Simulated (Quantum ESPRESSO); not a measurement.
Output of a Quantum ESPRESSO run (abridged):

```
     file V.pz-spn-kjpaw_psl.1.0.0.UPF: wavefunction(s)  3P 3D renormalized
     file Fe.pz-n-kjpaw_psl.1.0.0.UPF: wavefunction(s)  4S 4P 3D renormalized
     Message from routine setup:
     using ibrav=0 with symmetry is DISCOURAGED, use correct ibrav instead
     G-vector sticks info
     --------------------
     sticks:   dense  smooth     PW     G-vecs:    dense   smooth      PW
     Sum        3125    1041    305                92265    17733    2891

     bravais-lattice index     =            0
     lattice parameter (alat)  =       7.6946  a.u.
     unit-cell volume          =     321.7493 (a.u.)^3
     number of atoms/cell      =            4
     number of atomic types    =            2
     number of electrons       =        37.00
     number of Kohn-Sham states=           23
     kinetic-energy cutoff     =      55.0000  Ry
     charge density cutoff     =     660.0000  Ry
     scf convergence threshold =      1.0E-09
     mixing beta               =       0.3000
     number of iterations used =            8  plain     mixing
     Exchange-correlation= SLA  PZ   NOGX NOGC
                           (   1   1   0   0   0   0   0)

     crystal axes: (cart. coord. in units of alat)
               a(1) = (  -0.499400   0.499400   0.707954 )
               a(2) = (   0.499400  -0.499400   0.707954 )
               a(3) = (   0.499400   0.499400  -0.707954 )

     reciprocal axes: (cart. coord. in units 2 pi/alat)
               b(1) = (  0.000000  1.001201  0.706261 )
               b(2) = (  1.001201  0.000000  0.706261 )
               b(3) = (  1.001201  1.001201  0.000000 )

     ./V.pz-spn-kjpaw_psl.1.0.0.UPF
     Pseudo is Projector augmented-wave + core cor, Zval = 13.0
     Shape of augmentation charge: PSQ
     Using radial grid of 1181 points,  6 beta functions with:
     Q(r) pseudized with 0 coefficients

     ./Fe.pz-n-kjpaw_psl.1.0.0.UPF
     Pseudo is Projector augmented-wave + core cor, Zval =  8.0
     Shape of augmentation charge: PSQ
     Using radial grid of 1191 points,  6 beta functions with:
     Q(r) pseudized with 0 coefficients

     atomic species   valence    mass     pseudopotential
     V                13.00    50.94150     V ( 1.00)
     Fe                8.00    55.84500     Fe( 1.00)

     Starting magnetic structure
     atomic species   magnetization
     V               0.154
     Fe              0.500

     16 Sym. Ops., with inversion, found

   Cartesian axes

     site n.     atom                  positions (alat units)
         1        V      tau(   1) = (   0.0000000   0.0000000   0.7079538  )
         2        Fe     tau(   2) = (  -0.0000000   0.4994004   0.3539769  )
         3        Fe     tau(   3) = (   0.4994004  -0.0000000   0.3539769  )
         4        Fe     tau(   4) = (   0.0000000   0.0000000   0.0000000  )

     number of k points=    18  Gaussian smearing, width (Ry)=  0.0073
                       cart. coord. in units 2pi/alat
        k(    1) = (   0.0000000   0.0000000   0.0000000), wk =   0.0080000
        k(    2) = (   0.2002401   0.2002401   0.0000000), wk =   0.0320000
        k(    3) = (   0.4004803   0.4004803   0.0000000), wk =   0.0320000
   [... 15 lines left out ...]

     Dense  grid:    92265 G-vectors     FFT dimensions: (  64,  64,  64)

     Smooth grid:    17733 G-vectors     FFT dimensions: (  40,  40,  40)

     Initial potential from superposition of free atoms

     starting charge      36.9980, renormalised to      37.0000

     Self-consistent Calculation

     iteration #  1     ecut=    55.00 Ry     beta= 0.30
     Davidson diagonalization with overlap
     ethr =  1.00E-02,  avg # of iterations =  2.0

     total energy              =    -621.70920438 Ry
     estimated scf accuracy    <       0.42676713 Ry

     total magnetization       =     7.19 Bohr mag/cell
     absolute magnetization    =     7.19 Bohr mag/cell

     iteration #  2     ecut=    55.00 Ry     beta= 0.30
     Davidson diagonalization with overlap
     ethr =  1.15E-03,  avg # of iterations =  4.1

     total energy              =    -621.77194477 Ry
     estimated scf accuracy    <       0.79734149 Ry

     total magnetization       =     6.10 Bohr mag/cell
     absolute magnetization    =     6.14 Bohr mag/cell

     iteration #  3     ecut=    55.00 Ry     beta= 0.30
     Davidson diagonalization with overlap
     ethr =  1.15E-03,  avg # of iterations =  1.5

     total energy              =    -621.82821415 Ry
     estimated scf accuracy    <       0.21913746 Ry

     total magnetization       =     6.28 Bohr mag/cell
     absolute magnetization    =     6.32 Bohr mag/cell

   [... 34 blocks of this kind left out ...]

     iteration # 38     ecut=    55.00 Ry     beta= 0.30
     Davidson diagonalization with overlap
     ethr =  6.23E-12,  avg # of iterations =  6.8

     total energy              =    -621.94384019 Ry
     estimated scf accuracy    <          1.2E-09 Ry

     total magnetization       =     5.00 Bohr mag/cell
     absolute magnetization    =     6.40 Bohr mag/cell

     iteration # 39     ecut=    55.00 Ry     beta= 0.30
     Davidson diagonalization with overlap
     ethr =  3.25E-12,  avg # of iterations =  1.3

     Magnetic moment per site  (integrated on atomic sphere of radius R)
     atom   1 (R=0.253)  charge= 11.0119  magn= -0.5212
     atom   2 (R=0.253)  charge=  6.5622  magn=  1.6107
     atom   3 (R=0.253)  charge=  6.5622  magn=  1.6107
     atom   4 (R=0.253)  charge=  6.4964  magn=  2.4243

     End of self-consistent calculation

 ------ SPIN UP ------------

          k = 0.0000 0.0000 0.0000 (  2229 PWs)   bands (ev):

   -49.5380 -23.7086 -23.7083 -23.7083   5.7344   9.4105   9.4161  10.8258
    10.8317  10.8317  11.0041  11.0112  11.0112  12.2727  12.2727  12.2837
    12.9089  12.9152  13.3369  13.3465  15.0618  15.0657  15.0657

          k = 0.2002 0.2002 0.0000 (  2217 PWs)   bands (ev):

   -49.5376 -23.7121 -23.7091 -23.7088   6.5341   9.7423   9.7659  10.2163
    10.4137  10.6958  10.6967  11.6210  11.6269  12.3018  12.3888  12.3960
    12.6496  13.0108  13.3149  13.3290  14.3876  14.3909  14.9216

   [... 16 blocks of this kind left out ...]

 ------ SPIN DOWN ----------

          k = 0.0000 0.0000 0.0000 (  2229 PWs)   bands (ev):

   -50.0300 -24.1917 -24.1915 -24.1915   5.9204  10.4012  10.4071  11.8026
    11.8122  11.8122  11.9919  11.9988  11.9988  13.2507  13.2507  13.2672
    15.0062  15.0228  15.0733  15.0815  15.7588  15.7658  16.1096

          k = 0.2002 0.2002 0.0000 (  2217 PWs)   bands (ev):

   -50.0297 -24.1951 -24.1921 -24.1919   6.7250  10.6561  10.8085  11.0546
    11.3591  11.7687  11.7709  12.6918  12.6919  13.2344  13.2507  13.4942
    14.5736  15.0283  15.0612  15.1395  15.3100  15.3150  15.5460

   [... 16 blocks of this kind left out ...]

     the Fermi energy is    14.0458 ev

!    total energy              =    -621.94384019 Ry
     estimated scf accuracy    <          8.7E-10 Ry
     smearing contrib. (-TS)   =      -0.00098382 Ry
     internal energy E=F+TS    =    -621.94285638 Ry

     The total energy is F=E-TS. E is the sum of the following terms:
     one-electron contribution =     -35.44568014 Ry
     hartree contribution      =      56.63749320 Ry
     xc contribution           =    -110.84013520 Ry
     ewald contribution        =    -235.36706199 Ry
     one-center paw contrib.   =    -296.92747224 Ry

     total magnetization       =     5.00 Bohr mag/cell
     absolute magnetization    =     6.40 Bohr mag/cell

     convergence has been achieved in  39 iterations

     Forces acting on atoms (cartesian axes, Ry/au):

     atom    1 type  1   force =     0.00000000    0.00000000    0.00000000
   [... zero for the other atoms too ...]

     Total force =     0.000000     Total SCF correction =     0.000000

          total   stress  (Ry/bohr**3)                   (kbar)     P=     -218.17
  -0.00147746  -0.00000000   0.00000000         -217.34       -0.00        0.00
  -0.00000000  -0.00147746  -0.00000000           -0.00     -217.34       -0.00
   0.00000000  -0.00000000  -0.00149445            0.00       -0.00     -219.84

   JOB DONE.
```

Question: What input produced this log?

Answer: Other spellings and defaults could give the same log, and not every line can be read from it. The input that was run (DFT, LDA (PZ), plane waves, PSlibrary PAW (LDA) pseudopotentials):

```fortran
&CONTROL
 calculation = 'scf',
 prefix = 'run',
 outdir = './tmp/',
 pseudo_dir = './',
 tprnfor = .true.,
 tstress = .true.,
/
&SYSTEM
 ibrav = 0,
 nat = 4,
 ntyp = 2,
 ecutwfc = 55,
 ecutrho = 660,
 occupations = 'smearing',
 smearing = 'gauss',
 degauss = 0.0073499,
 nspin = 2,
 starting_magnetization(1) = 0.154,
 starting_magnetization(2) = 0.500,
/
&ELECTRONS
 conv_thr = 1.0d-9,
 mixing_beta = 0.3,
/
ATOMIC_SPECIES
V     50.9415  V.pz-spn-kjpaw_psl.1.0.0.UPF
Fe    55.8450  Fe.pz-n-kjpaw_psl.1.0.0.UPF
ATOMIC_POSITIONS {crystal}
V     0.500000000    0.500000000    0.000000000
Fe    0.750000000    0.250000000    0.500000000
Fe    0.250000000    0.750000000    0.500000000
Fe    0.000000000    0.000000000    0.000000000
K_POINTS {automatic}
5 5 5  0 0 0
CELL_PARAMETERS {angstrom}
  -2.033457000     2.033457000     2.882644000
   2.033457000    -2.033457000     2.882644000
   2.033457000     2.033457000    -2.882644000
```

The starting cell comes from a database of computed structures (which also holds hypothetical and non-ambient phases and stackings), without a prior relaxation at this level. Its lattice was rescaled by up to half a per cent. The magnetic order is the one reached from the typed start; others were not searched systematically. With a pressure of about -22 GPa the cell is away from its equilibrium volume at this level.
